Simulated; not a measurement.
Consider the formation energy of NbIr (P4/mmm) from the elements. Reaction: Ir (fcc) + Nb (bcc) → NbIr (P4/mmm). The sign is products less reactants. The value is per atom of the solid.

NbIr (P4/mmm), 2 atoms in the cell; this is a structure built by hand that this text hasn't matched to a measured one; spin state with PBE: run without spin, k-point mesh 18×18×12 on the run's own vectors.
```yaml
crystal:
  lattice:
    - [2.87402, 0.00000, 0.00000]
    - [0.00000, 2.87402, 0.00000]
    - [0.00000, 0.00000, 3.89058]
  atoms:
    - { symbol: Ir, position: [0.00000, 0.00000, 0.00000] }
    - { symbol: Nb, position: [0.50000, 0.50000, 0.50000] }
```

Ir (fcc, Fm-3m), 1 atom in the cell; spin state with PBE: run without spin, k-point mesh 26×26×26 on the run's own vectors. Conventional cell: a = b = c = 3.8716 Å, α = β = γ = 90.00°.

Nb (bcc, Im-3m), 1 atom in the cell; spin state with PBE: run without spin, k-point mesh 26×26×26 on the run's own vectors. Conventional cell: a = 3.3115 Å, b = 3.3115 Å, c = 3.3115 Å, α = 90.00°, β = 90.00°, γ = 90.00°.

All numbers come from an electronic-structure code, plane waves with PAW, the program's default PAW set, cutoff 420 eV. The structures are at rest with PBE. Neutral cells; Fermi-Dirac smearing of at most 0.10 eV in the solids, energies taken to zero width. A dispersion term (D3(BJ), or D4 for r2SCAN) was computed beside these levels and is taken off wherever the name lacks it. Nuclei at rest; no vibrational terms. Spin-orbit coupling is left out.

### Question
Estimate the value that PBE returns for this input.

### Answer
-0.53 eV/atom, for Ir (fcc) + Nb (bcc) → NbIr (P4/mmm).
